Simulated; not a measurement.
Base system: MgSe in the rock salt structure (space group Fm-3m, No. 225).

```xyz
2
Lattice="0.0000 2.7366 2.7366 2.7366 0.0000 2.7366 2.7366 2.7366 0.0000" Properties=species:S:1:pos:R:3 pbc="T T T"
Se     0.0000     0.0000     0.0000
Mg     2.7366     2.7366     2.7366
```

Cartesian axes are those of the cell as printed.

All numbers come from r2SCAN (plane waves to 500 eV, PAW, no spin-orbit coupling), earlier PAW set.

Before the change:

Pressure: 0.00 GPa
Valley order: X along ⟨100⟩ 2.48 eV; Γ 3.44 eV
Electron mass: 0.48 mₑ along k, 0.25 mₑ across (at X)

Perturbation: uniaxial strain ε_yy = +5.98 %, all other strain components held at zero; the atoms relax in the strained cell.

Problem. What does the calculation give for the pressure, valley order, energy relative to the base and electron mass after the change?

Solution. The pressure (mean of the normal stresses, compression positive) goes from zero to -3.04 GPa; the valley order (the lowest conduction-band minima on the path, energy above the VBM, named in the base's zone) becomes X along [100] 2.16 eV; X along [010] 2.43 eV; Γ 2.89 eV (base: X along ⟨100⟩ 2.48 eV; Γ 3.44 eV); the energy goes up by 23 meV/atom; the electron mass becomes 0.45 mₑ along k, 0.26 mₑ across (at X) (base: 0.48 mₑ along k, 0.25 mₑ across (at X)).

The levels and masses belong to the bands next to the band gap. Masses are band curvatures over ±0.01 Å⁻¹ around the edge. Along k means along the line from Γ to the band edge. Stability against distortions was not tested.

The program is a quantum-chemistry and plane-wave code.
